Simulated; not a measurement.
A periodic model of amorphous Si44O63N22 on silicon (001): the first 72 atoms (Si72) started as the crystal, and the film has two interfaces. The film was packed at random, melted and quenched by ab initio MD while the crystal's atoms were held, annealed with the faces free, and all was then relaxed with DFT. The hot cell started wider than the set density and was brought back towards it in steps. It is a model cell: composition and starting density were chosen by hand. No dispersion term was used. The lateral cell is the crystal's; c was relaxed. The relaxation (PBE, scalar-relativistic without spin-orbit coupling (plane waves to 420 eV, PAW)) ran on the zone centre alone; on a 2×2×1 Γ-centred mesh force components of up to 0.10 eV/Å and stress components of up to 1.1 GPa stay. A PBE run seeded with moments lost them. It is one small, fast-quenched sample: six of the film's 22 N atoms sit in three trapped N2 molecules, and two more are bonded to each other in the network, so it isn't a well-formed oxynitride.

```xyz
201
Lattice="10.9400 0.0000 0.0000 0.0000 10.9400 0.0000 0.0000 0.0000 27.4786" Properties=species:S:1:pos:R:3 pbc="T T T"
Si     0.4053     2.0309     0.4265
Si     2.1808     0.1866     0.4261
Si     0.0829     8.1706     0.2878
Si     2.3390     5.7614     0.2972
Si     5.5283     2.5474     0.3936
Si     7.8704     0.3454    27.4492
Si     5.3707     8.2397     0.5653
Si     7.6618     5.9822     0.0558
Si     1.2356     4.0342     1.5154
Si     3.9278     1.3060     1.6136
Si     1.1760     9.5631     1.8356
Si     3.8789     6.8585     1.7306
Si     6.7199     4.2467     1.5211
Si     9.4861     1.2241     1.5955
Si     6.8088     9.7279     1.5858
Si     9.3993     6.9039     1.4501
Si    10.6976    10.8588     3.1288
Si     2.6251     2.7433     2.9737
Si    10.7624     5.4393     2.8247
Si     2.6092     8.2235     3.1157
Si     5.3687     0.0335     2.9792
Si     8.1248     2.7787     2.8436
Si     5.3190     5.4644     2.9910
Si     8.1125     8.2592     2.9367
Si     1.2318     1.3391     4.3233
Si     4.0214     4.0417     4.3775
Si     1.2384     6.7355     4.3015
Si     4.0575     9.5869     4.3824
Si     6.7505     1.4238     4.2897
Si     9.4700     4.1065     4.2673
Si     6.7198     6.8556     4.2841
Si     9.3955     9.5085     4.4801
Si    10.8346     2.7399     5.6512
Si     2.6553     0.0035     5.7022
Si    10.8527     8.1023     5.6771
Si     2.6673     5.4185     5.7236
Si     5.3945     2.6920     5.7584
Si     8.0290     0.0291     5.7504
Si     5.4086     8.2051     5.7132
Si     8.0740     5.4376     5.6253
Si     1.3277     3.9837     7.0559
Si     4.0331     1.2935     7.1485
Si     1.3203     9.4800     6.9900
Si     4.0911     6.8048     7.0673
Si     6.7612     4.0909     7.0814
Si     9.4309     1.4499     7.0433
Si     6.7028     9.5618     7.1384
Si     9.4580     6.7727     6.9762
Si    10.8989     0.0192     8.1951
Si     2.7545     2.7212     8.5371
Si    10.7773     5.3127     8.2589
Si     2.6585     8.0873     8.4256
Si     5.2727    10.7803     8.5994
Si     8.0316     2.7152     8.5415
Si     5.5770     5.5684     8.4753
Si     8.2159     8.2112     8.3580
Si     1.3576     1.1227     9.7061
Si     4.1987     4.2327     9.8235
Si     1.2202     6.5950     9.5864
Si     4.0270     9.2145    10.0269
Si     6.7053     1.1871     9.8989
Si     9.5666     4.0792     9.8274
Si     7.1865     6.7713     9.8753
Si     9.5527     9.6944     9.5932
Si    10.6382     2.2854    10.8637
Si     2.2491    10.3450    11.1872
Si    10.8483     8.1465    10.7066
Si     2.6524     5.4989    11.1079
Si     5.4498     2.7288    11.1597
Si     8.3619     0.0196    11.2309
Si     5.6604     7.8478    11.2834
Si     8.9390     5.7671    11.4420
Si     5.2709    10.7599    17.9790
Si     6.3434     8.6640    23.5093
Si     1.5623     2.0251    15.5054
Si     4.5655     4.3474    25.6379
Si     7.2479     0.1955    24.8709
Si    10.8155     9.6389    24.9822
Si     1.2677     5.0853    20.6907
Si     7.9539     6.6488    15.0606
Si    10.6053     5.6746    16.5406
Si     7.1957     6.1701    25.1692
Si     8.2242     4.3047    20.4071
Si     4.6039     0.1392    24.2354
Si     0.0540     0.0452    15.1780
Si     2.9002     9.2894    19.3131
Si     8.9002     3.6031    23.2424
Si     5.3482     5.8810    13.6480
Si     7.7618     7.2583    21.0508
Si     3.1354     2.6664    19.9076
Si    10.3968     5.7964    13.6331
Si     7.2613     9.2822    13.5128
Si     3.1656     9.5100    26.2229
Si     3.5044     1.2546    13.2576
Si     2.0109     5.9711    16.2106
Si     4.0515     1.2337    21.6161
Si     6.0546     2.0794    19.5086
Si     0.0663     1.9982    24.9153
Si     6.1469     2.3299    22.8154
Si     9.6030     7.5259    23.2719
Si     1.9149     7.4435    25.4905
Si    10.3550     2.9624    13.7773
Si     7.7703     4.2943    12.7783
Si     2.9673     4.1174    13.7794
Si     3.4691     9.1815    22.4272
Si     0.1132     5.8433    23.5049
Si     1.9498     7.8039    13.0311
Si     1.5195     3.4677    17.4295
Si     5.5501     5.1851    21.3055
Si     3.8097     6.6645    20.5289
Si     4.8738    10.2232    15.1847
Si     8.4430     7.5402    17.9158
Si     2.2586     4.4546    24.9332
Si     7.0358     8.9234    16.5651
Si     3.5569     8.1657    14.9093
Si    10.2600     4.9378    19.1087
O      2.3501     3.8598    20.7223
O      2.8914     6.9092    12.0223
O      2.3018     4.4085    12.3083
O      4.7803     7.0436    14.6192
O      9.0877     3.5546    21.5888
O      9.8731     2.4185    23.8325
O      2.7061     7.4711    16.1997
O      1.6445     0.3788    15.7917
O      7.4102     9.5993    24.3294
O      4.2317     2.0301    12.0340
O      3.2106    10.6674    25.0089
O      0.6374     6.9898    13.5693
O      6.4199     7.1209    27.4457
O      9.6073     7.3532    11.4484
O      6.8586     1.6438     0.0962
O      3.2839    10.7018    21.6645
O      4.6219     0.3019    13.9377
O      6.8107     8.2219    21.9711
O      5.7789     1.4559    21.1335
O      2.0254     2.4901    18.6526
O      5.9815     5.0478    25.3289
O      7.9173     7.5857    19.4397
O      0.5725     5.0399    22.1519
O      8.5487     9.1007    17.3492
O      1.1993     8.9670    11.8569
O      4.5866     6.3973    22.0069
O      5.8736     9.2254    17.6544
O      4.6418     9.1048    26.8333
O      6.5173     3.4329    12.2295
O      5.6978     0.3531    25.4287
O     10.4186     9.2082    26.5386
O      2.4731     5.2610    14.8233
O      9.7616     9.0615    23.8513
O      4.0458     8.1288    19.8498
O      7.2995     3.4242    23.4823
O      6.9520     5.4506    14.1665
O      2.1776     6.4305    20.4715
O      0.1488     4.3704    14.2574
O      6.2831     7.3728    24.5054
O      5.4220     3.7227    21.9776
O     10.5521     2.2769    26.4488
O      3.7118     4.0942    24.2401
O      4.8871     2.9556    26.4130
O      9.8090     6.4738    17.9575
O      9.2681     7.5266    21.6474
O      1.1363     8.6580    24.6482
O      2.4012     0.1998    12.6306
O      2.4704     4.8615    17.3662
O      7.2171     3.2508    19.6838
O      7.9873     7.8217    13.9345
O      7.1645     1.0515    23.4444
O      1.3431     3.0706    24.7387
O      0.1768     2.6917    12.3715
O      4.7326     5.4622    19.8473
O      5.9621     8.8838    12.5266
O      9.3587     1.3352    11.1867
O      3.9347    10.5162    18.9307
O      4.5757     4.4655    13.7338
O      4.5762     0.1691    16.5035
O      0.1862     0.3182    24.7808
O      5.4334     6.3720    12.1057
O      4.5989     2.8593    19.1995
O      8.7337     3.2792    13.6466
N      7.3422     7.1375    16.5839
N      1.4867     5.9456    24.5264
N      4.9090     9.5760    23.3506
N      6.4206     0.8681    18.4907
N     10.0391     0.6735    17.9472
N      9.5480     6.0579    15.2216
N      9.5427     1.3352    18.6746
N      2.7443     2.4676    14.2733
N      9.4945     5.0696    23.9984
N      3.1214     5.0275    26.3945
N     10.8228     4.2373    17.5994
N     10.8449     1.8002    14.9032
N      0.2064     0.6478    21.4246
N      6.5437     9.6668    15.0952
N      1.2403     7.0149    27.0744
N      4.5615     1.5594    23.2515
N      7.4004     3.6039    16.5861
N      8.2286    10.3729    12.7644
N     10.5095    10.7177    21.1979
N      6.6999     2.8715    16.1530
N      8.5656     6.2411    24.0662
N      7.2441     5.6026    21.0784
```

Cut-offs for bonds: Si-Si 2.60 Å, Si-O 2.10 Å, Si-N 2.02 Å, O-O 1.58 Å, O-N 1.64 Å, N-N 1.70 Å. Two cations that share two anions don't count as bonded, nor two that share one unless they lie closer than Si-Si 2.38 Å. Bonds from atoms of the crystal to atoms of the film: 22 Si-O, 4 Si-N, 3 Si-Si.

At PBE the highest filled and lowest empty level of the cell lie 0.83 eV apart on a 2×2×1 Γ-centred mesh and 0.83 eV at the zone centre alone. Single points at the zone centre follow on the same geometry (r2SCAN at 500 eV; exact exchange cut at the cell's faces). Shares are charges in the atoms' smoothed Voronoi cells, summed over 1 Å slices within the crystal's planes.

Question: What gap do r2SCAN and HSE06 give at the zone centre, and where do the two edge levels lie?

Answer: 
```tsv
functional	gap at the zone centre (eV)	share of the highest filled level in the crystal's slices	share of the lowest empty level there
PBE	0.83	0.94	0.97
r2SCAN	1.04	0.94	0.97
HSE06	1.46	0.95	0.98
```
At HSE06 the highest filled level lies in the crystal and the lowest empty one in the crystal. With both there, this is a gap of the thin crystal layer with its faces, not of the bulk crystal.
